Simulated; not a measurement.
Worked sum: formation energy of the neutral O_N + V_B in BN (zinc blende, F-43m)

We look at the formation energy of the neutral O_N + V_B in BN (zinc blende, F-43m). Reaction: 31 BN (zinc blende) + 1/2 O2 (gas) → cell A.

A: a supercell of 64 sites of BN (zinc blende, F-43m) with one empty B site amid 3 N and the O; O on a N site (3 B at 1.54 Å); the closest two of these centres are 1.7 Å apart; spin state with PBE: parallel moments, net moment 2.0 μB a cell.

Setting: static, neutral cells (PAW) whose structures rest at the PBE level. The program runs with its PAW set soft_1. Other levels take these structures. The lattices are those relaxed with PBE, so at other levels the solids can be strained, which adds to the spread. Larger cells are relaxed from a start prepared with the learned potential CHGNet, on a coarser mesh till forces fall under 0.03 eV/Å, which some starts already meet. A dispersion term (D3(BJ), or D4 for r2SCAN) was computed beside these levels and is taken off wherever the name lacks it. Space groups of crystals are read within 0.01 Å. Spin states are those reached from the starting moments, not proven ground states. Mesh and cell size may move defect energies by 0.1 eV or more. The value holds for the reservoirs listed; other chemical potentials shift it. Cell A has symmetry R3m within 0.02 Å and got no random move, so less symmetric positions, which may lie lower, weren't tried.

Total energies of the cells in eV, at zero smearing width. They compare only within one column; the weights balance every element.

```json
[
 {"cell": "A: BN:O_N + V_B", "atoms": "63", "weight": "+1", "PBE": "-17373.76450", "RPBE": "-17452.88147"},
 {"cell": "BN (zinc blende)", "atoms": "64", "weight": "−31/32", "PBE": "-17352.96242", "RPBE": "-17432.76391"},
 {"cell": "O2 (gas)", "atoms": "2", "weight": "−1/2", "PBE": "-1129.95062", "RPBE": "-1133.90065"}
]
```

PBE: (-17373.76450) − 31/32 × (-17352.96242) − 1/2 × (-1129.95062) = 1.893 eV.

RPBE: (-17452.88147) − 31/32 × (-17432.76391) − 1/2 × (-1133.90065) = 2.059 eV.
